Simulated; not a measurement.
A structure of Pt-slab on ZrB2(0001), Zr-ended-slab (a run towards one local minimum of the spacing) (the planes next to the gap being Zr below and Pt above; layers strained to one cell) off equilibrium:

```
CELL_PARAMETERS angstrom
      5.43177     0.00000     0.00000
     -2.71589     4.70405     0.00000
      0.00000     0.00000    34.64600
ATOMIC_POSITIONS crystal
  Zr 0.00000 0.00000 0.25977
  Zr 0.33333 0.66667 0.25977
  Zr 0.66667 0.33333 0.25977
  Zr 0.00000 0.00000 0.36137
  Zr 0.33333 0.66667 0.36137
  Zr 0.66667 0.33333 0.36137
  Zr 0.00000 0.00000 0.46297
  Zr 0.33333 0.66667 0.46297
  Zr 0.66667 0.33333 0.46297
  B  0.33333 0.33333 0.31057
  B  0.66667 0.00000 0.31057
  B  0.00000 0.66667 0.31057
  B  0.33333 0.00000 0.31057
  B  0.66667 0.66667 0.31057
  B  0.00000 0.33333 0.31057
  B  0.33333 0.33333 0.41217
  B  0.66667 0.00000 0.41217
  B  0.00000 0.66667 0.41217
  B  0.33333 0.00000 0.41217
  B  0.66667 0.66667 0.41217
  B  0.00000 0.33333 0.41217
  Pt 0.33333 0.16667 0.54376
  Pt 0.33333 0.66667 0.54376
  Pt 0.83333 0.16667 0.54376
  Pt 0.83333 0.66667 0.54376
  Pt 0.50000 0.50000 0.60925
  Pt 0.50000 0.00000 0.60925
  Pt 0.00000 0.50000 0.60925
  Pt 0.00000 0.00000 0.60925
  Pt 0.66667 0.33333 0.67474
  Pt 0.66667 0.83333 0.67474
  Pt 0.16667 0.33333 0.67474
  Pt 0.16667 0.83333 0.67474
  Pt 0.33333 0.16667 0.74023
  Pt 0.33333 0.66667 0.74023
  Pt 0.83333 0.16667 0.74023
  Pt 0.83333 0.66667 0.74023
```

These are PBE+D3(BJ) (plane waves to 420 eV, PAW) values and carry that method's errors. Spin–orbit coupling is left out. Its k-point mesh 7×7×1, Fermi–Dirac width 0.05 eV. A dipole correction is on.

Q: What forces act on the atoms (eV/Å, in the order given)?

A: 
```
atom      Fx      Fy      Fz
----  ------  ------  ------
Zr1    0.000   0.000   0.656
Zr2    0.000   0.000   0.677
Zr3    0.000   0.000   0.660
Zr4    0.000   0.000   0.011
Zr5    0.000   0.000  -0.064
Zr6    0.000   0.000   0.001
Zr7    0.000   0.000   1.314
Zr8    0.000   0.000   1.167
Zr9    0.000   0.000   1.332
B10   -0.002   0.005  -0.313
B11   -0.003  -0.004  -0.313
B12    0.005  -0.001  -0.313
B13    0.003  -0.004  -0.313
B14   -0.005  -0.001  -0.313
B15    0.002   0.005  -0.313
B16    0.001  -0.004   0.261
B17    0.003   0.002   0.261
B18   -0.004   0.001   0.261
B19   -0.003   0.002   0.261
B20    0.004   0.001   0.261
B21   -0.001  -0.004   0.261
Pt22   0.053   0.031  -2.231
Pt23   0.000   0.000  -1.510
Pt24  -0.053   0.031  -2.231
Pt25   0.000  -0.062  -2.231
Pt26   0.003  -0.002   0.200
Pt27   0.000   0.004   0.200
Pt28  -0.003  -0.002   0.200
Pt29   0.000   0.000   0.340
Pt30   0.000   0.000  -0.189
Pt31  -0.011  -0.006  -0.177
Pt32   0.000   0.013  -0.177
Pt33   0.011  -0.006  -0.177
Pt34  -0.009  -0.005   0.637
Pt35   0.000   0.000   0.630
Pt36   0.009  -0.005   0.637
Pt37   0.000   0.010   0.637
```
